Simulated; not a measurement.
Take PtS2 in the CdI2 type structure (space group P-3m1, No. 164; a = 3.584 Å, c = 4.657 Å; layered, stacked along the Cartesian z axis) as the base. Axes: x lies along a and z along c of the hexagonal cell.

Structures relaxed with plane-wave PAW DFT at the PBE-D3(BJ) level (unnamed code 420 eV), spin-orbit coupling left out.

Base:

Simulated powder pattern, Mo Kα, λ = 0.71073 Å (kinematic, ideal powder, no thermal factors, no anomalous dispersion; the 10 strongest lines at most, above 2 %, up to 2θ = 40°):

| 2θ (°) | I/Imax (%) | hkl |
|---|---|---|
| 8.75 | 58 | (001) |
| 13.15 | 48 | (100) |
| 15.82 | 100 | (101) |
| 22.00 | 51 | (012) |
| 22.88 | 29 | (110) |
| 24.54 | 27 | (111) |
| 27.94 | 21 | (021) |
| 35.27 | 17 | (113) |
| 36.41 | 19 | (211) |
| 39.66 | 17 | (122) |

After one change:

Simulated powder pattern, Mo Kα, λ = 0.71073 Å (kinematic, ideal powder, no thermal factors, no anomalous dispersion; the 10 strongest lines at most, above 2 %, up to 2θ = 40°):

```json
[
 {"2θ (°)": "8.52", "I/Imax (%)": "62"},
 {"2θ (°)": "13.35", "I/Imax (%)": "47"},
 {"2θ (°)": "15.86", "I/Imax (%)": "100"},
 {"2θ (°)": "21.75", "I/Imax (%)": "53"},
 {"2θ (°)": "23.23", "I/Imax (%)": "28"},
 {"2θ (°)": "24.79", "I/Imax (%)": "27"},
 {"2θ (°)": "28.25", "I/Imax (%)": "21"},
 {"2θ (°)": "29.12", "I/Imax (%)": "18"},
 {"2θ (°)": "32.03", "I/Imax (%)": "17"},
 {"2θ (°)": "36.89", "I/Imax (%)": "18"}
]
```

Q: Which of these changes matches the shifts?
A. biaxial strain +2.50 %, plane normal [001], relaxed out of plane
B. biaxial strain −2.50 %, plane normal [001], relaxed out of plane
C. biaxial strain −1.50 %, plane normal [001], relaxed out of plane
D. biaxial strain +3.00 %, plane normal [001], relaxed out of plane

A: C, biaxial strain −1.50 %, plane normal [001], relaxed out of plane. Its volume per atom is 17.20 Å³ against 17.26 Å³, and its space group is P-3m1 (No. 164).

Whether these cells are dynamically stable was not tested. The final runs are not spin-polarised.
